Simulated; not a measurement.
YSi2 (1 1 0) on Si0.75Ge0.25, ordered (1 1 1) (film strained to the substrate, started from cuts of the bulks and a machine-learned relaxation)

A periodic stack without vacuum, YSi2 (1 1 0) on Si0.75Ge0.25, ordered (1 1 1) (film strained to the substrate, started from cuts of the bulks and a machine-learned relaxation): substrate slab Ge5Si15, film Y5Si10, surface cells [[1, 0], [0, 1]] and [[1, 0], [-1, 1]], film strained by -4.8 and -0.8 %, outermost planes Si/GeSi and SiY/SiY as cut, which need not be the usual terminations and can put a slab off its formula.

The start was prepared with a machine-learned potential, and the result is one local minimum, with the in-plane cell held and forces under 0.04 eV/Å; the film can end far from its bulk form.

All values below come from PBE (plane waves to 420 eV, PAW). No spin–orbit coupling; the runs are not spin-polarised; PBE gaps are too small against experiment. Its k-point mesh 9×5×1, Fermi–Dirac width 0.05 eV.

* **interface area**: 26.5 Å²
* **period**: 26.69 Å
* **gaps between the outermost planes at the two interfaces**: 2.11 and 2.08 Å
* **Si–Y contacts across the interfaces within 1.22 times the sum of covalent radii**: 4, mean 3.22 Å
* **Si–Si contacts across the interfaces within 1.22 times the sum of covalent radii**: 3, mean 2.47 Å
* **Ge–Y contacts across the interfaces within 1.22 times the sum of covalent radii**: 2, mean 3.23 Å
* **Ge–Si contacts across the interfaces within 1.22 times the sum of covalent radii**: 1, mean 2.54 Å
* **estimate of the barrier**: withheld, since the two interfaces are unlike

```yaml
crystal:
  lattice:
    - [3.91142, -0.00066, -0.07432]
    - [-3.91263, 6.77568, -0.05117]
    - [2.41258, -2.76704, 26.70164]
  atoms:
    - { symbol: Ge, position: [0.02219, 0.11529, 0.07328] }
    - { symbol: Ge, position: [0.35667, 0.50712, 0.19417] }
    - { symbol: Ge, position: [0.68350, 0.89792, 0.31365] }
    - { symbol: Ge, position: [0.02323, 0.29006, 0.43318] }
    - { symbol: Ge, position: [0.34003, 0.67463, 0.55349] }
    - { symbol: Si, position: [0.03443, 0.62607, 0.07593] }
    - { symbol: Si, position: [0.68498, 0.76061, 0.04149] }
    - { symbol: Si, position: [0.69667, 0.28281, 0.04354] }
    - { symbol: Si, position: [0.34755, 0.00776, 0.19416] }
    - { symbol: Si, position: [0.00846, 0.15570, 0.16455] }
    - { symbol: Si, position: [0.02925, 0.66413, 0.16433] }
    - { symbol: Si, position: [0.68923, 0.39970, 0.31401] }
    - { symbol: Si, position: [0.35004, 0.54618, 0.28464] }
    - { symbol: Si, position: [0.35620, 0.05600, 0.28333] }
    - { symbol: Si, position: [0.01279, 0.78906, 0.43346] }
    - { symbol: Si, position: [0.67709, 0.93850, 0.40449] }
    - { symbol: Si, position: [0.69262, 0.44557, 0.40285] }
    - { symbol: Si, position: [0.35292, 0.18050, 0.55582] }
    - { symbol: Si, position: [0.00977, 0.32043, 0.52348] }
    - { symbol: Si, position: [0.02575, 0.83863, 0.52282] }
    - { symbol: Y, position: [0.91564, 0.93003, 0.64620] }
    - { symbol: Si, position: [0.71936, 0.24664, 0.63504] }
    - { symbol: Si, position: [0.07947, 0.59455, 0.64103] }
    - { symbol: Y, position: [0.40916, 0.45691, 0.72313] }
    - { symbol: Si, position: [0.24532, 0.78833, 0.71954] }
    - { symbol: Si, position: [0.58704, 0.13444, 0.71709] }
    - { symbol: Y, position: [0.89105, 0.97226, 0.79955] }
    - { symbol: Si, position: [0.71403, 0.29932, 0.80117] }
    - { symbol: Si, position: [0.05947, 0.64405, 0.79832] }
    - { symbol: Y, position: [0.36597, 0.48762, 0.87616] }
    - { symbol: Si, position: [0.18412, 0.81116, 0.88180] }
    - { symbol: Si, position: [0.53626, 0.15741, 0.88030] }
    - { symbol: Y, position: [0.85076, 0.01494, 0.95317] }
    - { symbol: Si, position: [0.68367, 0.35180, 0.95900] }
    - { symbol: Si, position: [0.01212, 0.69950, 0.96367] }
```
